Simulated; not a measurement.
## Re: energy against strain

Re (hcp, P6_3/mmc, 14.957 Å³/atom at rest, c along z) under a strain ε along a direction in the basal plane (axis x), the other axes held. PBE in a plane-wave DFT program (PAW, default set), 420 eV, 24×24×13 Γ-centred mesh, Fermi-Dirac smearing 0.10 eV; ions are relaxed within the symmetry of each cell.

Here s stands for strain and y for E less E0.

```csv
strain (%),E less E0 (meV/atom)
-3.00,?
-1.50,6.18
-1.00,2.59
-0.50,0.55
0.00,0.00
0.50,0.85
1.00,3.03
1.50,6.49
```

Fit y against s with a parabola, and predict the withheld value at s = -3.00.

Least squares gives y = -0.004 + 0.1507·s + 2.8167·s². Residuals (row less fit): 0.072, -0.072, -0.075, 0.004, 0.074, 0.067, -0.070; standard error 0.088 (degrees of freedom: 4). Twice the quadratic coefficient over the volume, 2 × 2.8167 meV × 10⁴ × 0.1602 / 14.957 Å³, is the elastic constant C11 = 603 ± 8 GPa. At the withheld row, y = -0.004 + 0.1507 × (-3.0) + 2.8167 × (-3.0)² = 24.894 meV/atom. The calculation gives 27.07 meV/atom, 2.176 meV/atom above the prediction (8.0 % of the range of y in the table). The row lies outside the fitted rows, so this is an extrapolation. From the scatter of the fitted rows alone, a prediction at this place has a standard error of 0.336 meV/atom, so the miss is 6.5 times that.

One order more, fitted to all 13 runs of the series, follows each within 0.02, so the miss is the next term of a smooth law. In a metal these values are sensitive to mesh and smearing; energies are taken to zero smearing, stresses follow the free energy. Rows are the converged runs of the series near zero and its far end; series whose fitted rows scatter by over a few per cent of the range, as at a crossing or softening among them, aren't shown in this form. Most that stay on the fit to the last digits aren't either.
